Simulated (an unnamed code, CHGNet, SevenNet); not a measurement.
## WCl6 (R-3, No. 148): properties by level of theory

| level (code) | equilibrium lattice constant a (Å) | lattice parameter c (Å) |
|---|---|---|
| CHGNet-r²SCAN (CHGNet) | 6.302 | 17.518 |
| SevenNet-0 (SevenNet) | 6.735 | 17.575 |
| SevenNet-l3i5 (SevenNet) | 6.727 | 17.612 |
| PBEsol (unnamed code) | 6.246 | 16.861 |
| r²SCAN-D4 (unnamed code) | 6.126 | 16.800 |
| r²SCAN+rVV10 (unnamed code) | 6.056 | 16.628 |

The unnamed code's density-functional and Hartree–Fock values are scalar-relativistic unless marked +SOC, with PAW data made under PBE.

The computed numbers hold no vibrational or temperature effects.

The unnamed code is a first-principles code.
